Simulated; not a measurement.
AlP (I-4m2), PBEsol with spin-orbit coupling, rigid bands: Condition of this run: biaxial stress xx = yy = -2 GPa (compression positive) (the target of the relaxation). band gap 1.26 eV, N_c = 6.19e18 cm⁻³ and N_v = 1.24e19 cm⁻³ at 300 K, conductivity masses along x (a = (0.00, 2.78, 2.69) Å; b = (2.78, 0.00, 2.69) Å; c = (2.78, 2.78, 0.00) Å) of 0.276 mₑ (electrons) and 0.647 mₑ (holes). Take k_BT = 0.02585 eV.

### Question
What built-in voltage has an abrupt junction with N_A = 1e16 and N_D = 1e17 cm⁻³, all dopants ionised?

### Answer
V_bi = E_g/e − (k_BT/e) ln(N_c N_v/(N_A N_D)) = 1.26 − 0.02585 × 11.25 = 0.97 V. It follows the computed gap one for one.

### Question
What thermal injection velocity √(2k_BT/πm) limits a ballistic channel along the direction named?

### Answer
1.02e7 cm/s for electrons and 6.69e6 cm/s for holes, a ratio of √(m_h/m_e) = 1.53, for dilute carriers.

### Question
A film of it is 8 nm thick, with its normal along the direction named. Estimate the confinement energies in an infinite well.

### Answer
ħ²π²/(2m t²) = 0.376 eV·nm²/(m/mₑ × t²) gives 21.3 meV for electrons and 9.08 meV for holes, so the gap would widen to about 1.29 eV. Finite barriers and nonparabolic bands lower this, and with several valleys or bands the heaviest mass along the normal sets the lowest level, not this average.

Rigid, parabolic bands with the computed gap; masses take one relaxation time for all states.
